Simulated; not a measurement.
A structure of (Ti,Hf)O2 alloy cell HfTiO4 (anatase start) off equilibrium:

```yaml
crystal:
  lattice:
    - [1.92254, -1.97701, -5.11639]
    - [-7.73263, 0.00000, -0.01631]
    - [0.00000, 7.90805, 0.00000]
  atoms:
    - { symbol: Hf, position: [0.00370, 0.50644, 0.00093] }
    - { symbol: Ti, position: [0.98046, 0.99142, 0.99512] }
    - { symbol: Hf, position: [0.00370, 0.50644, 0.50093] }
    - { symbol: Ti, position: [0.98046, 0.99142, 0.49512] }
    - { symbol: Hf, position: [0.49630, 0.36856, 0.12407] }
    - { symbol: Ti, position: [0.51954, 0.88358, 0.12988] }
    - { symbol: Hf, position: [0.49630, 0.36856, 0.62407] }
    - { symbol: Ti, position: [0.51954, 0.88358, 0.62988] }
    - { symbol: O, position: [0.08828, 0.26102, 0.02207] }
    - { symbol: O, position: [0.08183, 0.78363, 0.02046] }
    - { symbol: O, position: [0.08828, 0.26102, 0.52207] }
    - { symbol: O, position: [0.08183, 0.78363, 0.52046] }
    - { symbol: O, position: [0.58835, 0.40180, 0.89709] }
    - { symbol: O, position: [0.60293, 0.89807, 0.90073] }
    - { symbol: O, position: [0.58835, 0.40180, 0.39709] }
    - { symbol: O, position: [0.60293, 0.89807, 0.40073] }
    - { symbol: O, position: [0.41817, 0.09137, 0.60454] }
    - { symbol: O, position: [0.41172, 0.61398, 0.60293] }
    - { symbol: O, position: [0.41817, 0.09137, 0.10454] }
    - { symbol: O, position: [0.41172, 0.61398, 0.10293] }
    - { symbol: O, position: [0.91165, 0.47320, 0.22791] }
    - { symbol: O, position: [0.89707, 0.97693, 0.22427] }
    - { symbol: O, position: [0.91165, 0.47320, 0.72791] }
    - { symbol: O, position: [0.89707, 0.97693, 0.72427] }
```

All values below come from PBE (plane waves to 420 eV, PAW). Spin–orbit coupling is left out; the runs are not spin-polarised. Its k-point mesh 5×3×3, Fermi–Dirac width 0.01 eV.

### Question
What forces act on the atoms (eV/Å, in the order given), and what is the pressure?

### Answer
```
atom      Fx     Fy      Fz
----  ------  -----  ------
Hf1    0.012  0.000   0.057
Ti2    0.023  0.000  -0.067
Hf3    0.012  0.000   0.057
Ti4    0.023  0.000  -0.067
Hf5   -0.012  0.000  -0.057
Ti6   -0.023  0.000   0.067
Hf7   -0.012  0.000  -0.057
Ti8   -0.023  0.000   0.067
O9     0.158  0.000   0.140
O10   -0.257  0.000  -0.175
O11    0.158  0.000   0.140
O12   -0.257  0.000  -0.175
O13    0.012  0.000  -0.028
O14   -0.014  0.000   0.113
O15    0.012  0.000  -0.028
O16   -0.014  0.000   0.113
O17    0.257  0.000   0.175
O18   -0.158  0.000  -0.140
O19    0.257  0.000   0.175
O20   -0.158  0.000  -0.140
O21   -0.012  0.000   0.028
O22    0.014  0.000  -0.113
O23   -0.012  0.000   0.028
O24    0.014  0.000  -0.113
```

Pressure: 1.00 GPa.
